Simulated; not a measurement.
Start of a relaxation of (Pb,Sn)(Se,Te) alloy cell Pb3SnSe2Te2 (rock salt start), prepared with a machine-learned potential:

```xyz
16
Lattice="0.0014 6.3461 6.3464 6.3478 0.0000 6.3478 6.3475 6.3472 0.0003" Properties=species:S:1:pos:R:3 pbc="T T T"
Sn     0.0799    -0.0857    -0.0799
Pb     3.2565     3.0946    -0.0827
Sn     3.2538    -0.0857     3.0940
Pb     6.4304     3.0946     3.0912
Pb    -0.0838     3.2561     3.2577
Pb     3.0927     6.4300     3.2551
Pb     3.0901     3.2561     6.4316
Pb     6.2666     6.4300     6.4290
Te     3.1750     3.1306     3.1727
Te     6.3925     6.3450     3.1291
Te     6.3489     3.1306     6.3466
Te     9.5664     6.3450     6.3030
Se     3.1327     6.3458     6.3889
Se     6.3489     9.5637     6.3467
Se     6.3066     6.3458     9.5628
Se     9.5228     9.5637     9.5205
```

These are PBE (plane waves to 420 eV, PAW) values and carry that method's errors. Spin–orbit coupling is left out. Its k-point mesh 4×4×4, Fermi–Dirac width 0.01 eV.

Held fixed: nothing of the cell; free forces relaxed under 0.03 eV/Å.

### Question
What does it relax into, and how much energy is released?

### Answer
The energy falls by 0.017 eV, and the end has space group Pm, which the start had and the run cannot lower.

```xyz
16
Lattice="0.0018 6.3520 6.3523 6.3541 0.0000 6.3541 6.3552 6.3550 -0.0012" Properties=species:S:1:pos:R:3 pbc="T T T"
Sn     0.0664    -0.0704    -0.0664
Pb     3.2462     3.1106    -0.0692
Sn     3.2434    -0.0704     3.1107
Pb     6.4232     3.1106     3.1079
Pb    -0.0691     3.2510     3.2462
Pb     3.1095     6.4174     3.2446
Pb     3.1079     3.2510     6.4232
Pb     6.2865     6.4174     6.4216
Te     3.1801     3.1428     3.1740
Te     6.3896     6.3521     3.1415
Te     6.3571     3.1428     6.3511
Te     9.5667     6.3521     6.3185
Se     3.1438     6.3502     6.3873
Se     6.3588     9.5673     6.3494
Se     6.3209     6.3502     9.5643
Se     9.5358     9.5673     9.5264
```
